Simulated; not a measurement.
The reference is Ag in the fcc (Cu type) structure (space group Fm-3m, No. 225; a = 4.0544 Å).

Modification: every Ag is replaced by Co; the structure is relaxed again.

Levels (PAW): PBEsol (420 eV, without spin-orbit coupling); r2SCAN (500 eV, spin-orbit coupling left out).

The geometry is relaxed with PBEsol.

| Property | Value |
|---|---|
| PBEsol largest site moment | 1.66 μB |
| PBEsol pressure | 0.0 GPa |
| PBEsol magnetic state | ferromagnetic |

Task: Predict the largest site moment, pressure and magnetic state from r2SCAN.

Result: The largest site moment increases by 0.254 μB (1.66 μB → 1.92 μB); the pressure goes from zero to 9.1 GPa; the magnetic state is still ferromagnetic.

Other magnetic orders, which the real material may have, were not ruled out. Single points use the geometry relaxed with PBEsol. Their cutoffs differ, which shifts pressures a little. No phonon test of stability was made. This is not the structure that Co has at room temperature and ambient pressure.
